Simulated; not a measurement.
bcc Mo (1 1 1) on hexagonal (lonsdaleite) Si (0 0 1) (film strained to the substrate, started from cuts of the bulks and a machine-learned relaxation; slabs Si48 and Mo30, which can lie off the formulas)

A periodic stack without vacuum, bcc Mo (1 1 1) on hexagonal (lonsdaleite) Si (0 0 1) (film strained to the substrate, started from cuts of the bulks and a machine-learned relaxation; slabs Si48 and Mo30, which can lie off the formulas): substrate slab Si48, film Mo30, surface cells [[0, -2], [2, 0]] and [[-1, 2], [-2, 1]], film strained by -0.5 and -0.5 %, outermost planes Si/Si and Mo/Mo as cut, which need not be the usual terminations and can put a slab off its formula.

The start was prepared with a machine-learned potential, and the result is one local minimum, with the in-plane cell held and forces under 0.04 eV/Å; the film can end far from its bulk form.

Level of theory: PBE (plane waves to 420 eV, PAW). No spin–orbit coupling; the runs are not spin-polarised; PBE gaps are too small against experiment. Its k-point mesh 4×4×1, Fermi–Dirac width 0.05 eV.

* **interface area**: 51.4 Å²
* **period**: 27.53 Å
* **heights between the nearest atoms of the two slabs at the two interfaces**: 0.56 and 0.62 Å
* **Mo–Si contacts across the interfaces within 1.22 times the sum of covalent radii**: 55, mean 2.76 Å

```xyz
78
Lattice="7.7009 0.0012 0.1820 3.8507 6.6714 0.0313 -0.2948 2.4948 27.5065" Properties=species:S:1:pos:R:3 pbc="T T T"
Si     2.3055     0.9318     3.2040
Si     5.9475     0.6542     3.3045
Si     4.0490     4.1820     3.1316
Si     7.7358     4.3043     3.3054
Si     4.2994     2.0003     2.2086
Si     7.9030     1.9598     3.0816
Si     5.8408     5.4580     2.2203
Si     9.7768     5.0745     2.3220
Si     2.8862     1.9202     0.1367
Si     7.9195     1.9296     0.8489
Si     6.6545     4.2177     0.2066
Si    10.4836     6.3262     0.2789
Si     2.1210     0.8781     5.5890
Si     5.8903     0.8114     5.6873
Si     3.9947     4.2064     5.5425
Si     7.8030     4.2579     5.6961
Si     1.9577     0.9445     9.5512
Si     5.8300     0.8832     9.6426
Si     3.9098     4.2374     9.6051
Si     7.7304     4.2412     9.6916
Si     3.9301     2.0181     8.8092
Si     7.7510     2.0239     8.8499
Si     5.8304     5.3687     8.8381
Si     9.6930     5.3155     8.9260
Si     3.9977     2.0064     6.4361
Si     7.8195     1.9935     6.4459
Si     5.8678     5.3456     6.4608
Si     9.7486     5.2862     6.5505
Si     5.7316     7.6640    11.9616
Si     9.6093     7.5371    12.0544
Si     3.8960     4.2374    11.9777
Si     7.6707     4.2635    12.0887
Si     5.5057     7.9971    16.1634
Si     9.4135     7.4827    16.2789
Si     4.4201     4.0440    16.2013
Si     7.4092     4.4176    15.8465
Si     3.7639     2.0069    15.1589
Si    -0.3274     2.1166    15.0909
Si     5.5998     5.7699    15.1455
Si     1.8075     5.3594    15.0980
Si     3.8406     2.0154    12.7834
Si     7.5963     2.0407    12.9019
Si     5.7447     5.4673    12.7935
Si     9.6454     5.3108    12.8953
Si     7.9548     8.6369    18.1773
Si    11.8134     6.6882    18.2724
Si     2.3232     4.3407    17.3143
Si     7.6038     4.3521    18.1760
Mo     2.7199     4.3531    19.7779
Mo     6.5800     2.1512    19.6394
Mo     6.5752     6.5528    19.5859
Mo     9.2418     6.5308    18.8116
Mo     5.1078     4.3243    18.7060
Mo     1.5229     2.1808    18.6400
Mo     9.0978     6.5965    21.5991
Mo     5.2291     4.3745    21.5284
Mo     1.3942     2.1380    21.4599
Mo     3.9790     2.1173    20.6754
Mo     3.9957     6.6052    20.6261
Mo     7.8171     4.3678    20.7109
Mo     7.7656     8.8281    23.4137
Mo     3.9142     6.6179    23.3452
Mo     7.7584     4.3856    23.3597
Mo     2.6610     4.3822    22.4385
Mo    10.3474     8.8165    22.5107
Mo     6.4951     6.6119    22.4435
Mo     2.6030     4.3995    25.0886
Mo    10.2812     8.8431    25.2282
Mo     6.4336     6.6358    25.1553
Mo     9.0280     6.6302    24.3779
Mo     5.1788     4.3917    24.2992
Mo     5.1772     8.8370    24.2655
Mo     8.9385     6.5915    27.1481
Mo     5.1655     4.4282    27.0819
Mo     5.0753     8.9092    27.0385
Mo     7.6992     8.8624    26.2884
Mo     3.8510     6.6337    26.1996
Mo     7.7051     4.4113    25.9884
```
